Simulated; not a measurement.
Subject: the surface energy of the Pt(111) slab, the mean of its two faces. Reaction: 15 Pt (fcc) → cell A.

A: a slab of Pt (fcc, Fm-3m) cut along (111), 15 atoms, hexagonal cell of 4.86 Å (20.5 Å²), symmetry P-3m1, 9.2 Å thick under 16 Å of vacuum, in-plane vectors held at the crystal's; planes from bottom to top: Pt3 × 5; all atoms within 0.5 Å of the crystal's sites, so no reconstruction; spin state with PBE: run without spin.

Setting: static, neutral cells (PAW) whose structures rest at the PBE level. The program runs with its default PAW set. Other levels take these structures. The lattices are those relaxed with PBE, so at other levels the solids can be strained, which adds to the spread. A dispersion term (D3(BJ), or D4 for r2SCAN) was computed beside these levels and is taken off wherever the name lacks it. The runs are scalar-relativistic, without spin-orbit coupling.

Measured surface energy, not of this face alone: 2.49 J/m² (liquid surface tension extrapolated to 0 K by a phenomenological method; average over faces; as tabulated in Patra and co-workers, 2017, arXiv:1702.08515). It is no value for one ideal face, so it sets the scale and ranks no level.

What do the levels (PBE, LDA, PBEsol, RPBE, r2SCAN) give beside the measured value?


```tsv
Method	computed (J/m²)	computed less measured
PBE	1.52	-0.97
LDA	2.13	-0.36
PBEsol	1.94	-0.55
RPBE	1.26	-1.23
r2SCAN	1.75	-0.74
```

The levels span 0.87 J/m², from RPBE (1.26) to LDA (2.13).
